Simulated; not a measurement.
P on the Si site (P_Si) in metastable Si (P6_3/mmc) (start: the Si site; 96-site cell, 2×2×2 shifted sampling), impurity bounded by its compound with the host (Δμ(Si) = 0.011 eV, Δμ(P) = -0.23 eV, bounded by SiP2 (Pbam); only phases computed here count, gases as isolated molecules at 0 K). All values below come from PBE, PAW (plane waves to 420 eV). In charge state +1 (not spin-polarised) the formation energy is 0.18 eV with the Fermi level at the valence-band maximum (a rough value, since the potential alignment of the charged cell is doubtful); take the Fermi level 0.20 eV above it, where this charge is the stable one. The crystal has 4.89 × 10^22 Si sites per cm³. Reference phases: black phosphorus, silicon.

Task: Estimate the equilibrium concentration at 1300 K in the dilute limit, leaving out vibrational entropy and degeneracy.

Result: E_f = 0.18 + (+1)(0.2) = 0.38 eV; kT = 0.1120 eV; c = N exp(−E_f / kT) = 4.89 × 10^22 × exp(−3.4) ≈ 2 × 10^21 cm^-3. An error of 0.2 eV in E_f moves this by a factor of 6. So high a concentration is at the edge of the dilute limit, and the Fermi level would stay where it was set only if acceptors compensated these donors.
